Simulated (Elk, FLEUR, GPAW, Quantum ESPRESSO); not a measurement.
# Tm3PbC (Pm-3m, 5 atoms in the cell) computed with different codes at matched settings

Self-consistent single point, at a second geometry (lattice scaled by 0.98). First geometry:

```xyz
5
Lattice="4.8048 0.0000 0.0000 0.0000 4.8048 0.0000 0.0000 0.0000 4.8048" Properties=species:S:1:pos:R:3 pbc="T T T"
Tm     2.4024     0.0000     2.4024
Tm     0.0000     2.4024     2.4024
Tm     2.4024     2.4024     0.0000
Pb     0.0000     0.0000     0.0000
C      2.4024     2.4024     2.4024
```
Moments meant for the start (each program seeds them in its own way; μB, in the order of the atoms Tm Tm Tm Pb C): 2.0 2.0 2.0 0.0 0.0.

Shared settings, as Quantum ESPRESSO writes them: occupations = smearing; smearing = gaussian; degauss = 0.0147 Ry; nspin = 2; K_POINTS = automatic 5 5 5 0 0 0. Potentials and cutoffs stand in the table.

| code | model | ΔF from the first geometry (meV/atom) | size of the net moment (μB/atom) | cutoff |
|---|---|---|---|---|
| Elk | LDA (PW92), all-electron FP-LAPW, Elk's shipped species files, APW+lo basis with extra local orbitals | – | 0.93 | rgkmax 8 |
| Quantum ESPRESSO | LDA (PZ), SSSP 1.1.2 efficiency (PBE) pseudopotentials | 1.0 | 0.94 | 55 Ry |
| FLEUR | LDA (Perdew-Zunger), all-electron FLAPW (FLEUR), scalar-relativistic valence | – | 0.92 | Kmax 4 1/bohr |
| GPAW | LDA (Perdew-Wang 92), GPAW PAW datasets LDA (gpaw-data 1.0.1) | 7.4 | 0.00 | 950 eV |

A dash marks a value that a program does not give, or that is left out as unsure.

The net moments differ, which can mean other magnetic states; other values may part for that reason too.

On Elk's run: spin-orbit coupling is off. The magnetic order is the one reached from the typed start; others were not searched systematically. With U or open f shells several self-consistent states can exist. The f electrons are in the valence without U or exact exchange, which can misplace them near the Fermi level. Spin-orbit terms, which matter for f shells, are left out.

The spread over the programs that give each value: ΔF from the first geometry within 6.4 meV/atom; size of the net moment within 0.94 μB/atom.

Elk and FLEUR treat all electrons, but the usual bases taken here (sphere radii, linearisation, local orbitals, empty states) were not tested for convergence, so the values are no reference for the others. The same LDA comes in different parametrisations, which differ slightly.

The starting cell comes from a database of computed structures (which also holds hypothetical and non-ambient phases and stackings), without a prior relaxation at this level. For this run, on top of that: lattice scaled by 0.98.

Left out of this page: unnamed code (with a known weakness of the program).
